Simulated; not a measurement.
## NaWO3, element substitutions

Consider NaWO$_{3}$ in the cubic perovskite structure (space group Pm-3m, No. 221; a = 3.875 Å).

Each row replaces one element on all its sites; cell and atoms are relaxed.

Computed with plane-wave PAW DFT at the PBEsol level (unnamed code 420 eV), no spin-orbit coupling.

```tsv
change	shortest interatomic distance	density
base	1.937 Å	7.27 g/cm³
W → S	1.790 Å	___
W → Os	___	___
O → S	2.346 Å	4.87 g/cm³
```

Some entries are withheld; estimate them.


- W → S, density: 3.73 g/cm³
- W → Os, shortest interatomic distance: 1.913 Å
- W → Os, density: 7.75 g/cm³

Whether these cells are dynamically stable was not tested. As relaxed here, NaSO3 and NaWS3 are hypothetical phases, not in the database extracts checked. For NaOsO3 in this form, whether it has been made was not checked. No Hubbard U is applied, and correlation can decide whether such a compound is a metal. All final runs are without spin polarisation. An odd electron count without spin: NaSO3, NaWO3, NaOsO3 and NaWS3. Many cubic perovskites are stable only at high temperature; tilts and polar distortions were not tested. NaWS3 has a high density of states at the Fermi level and may be magnetic at this level.
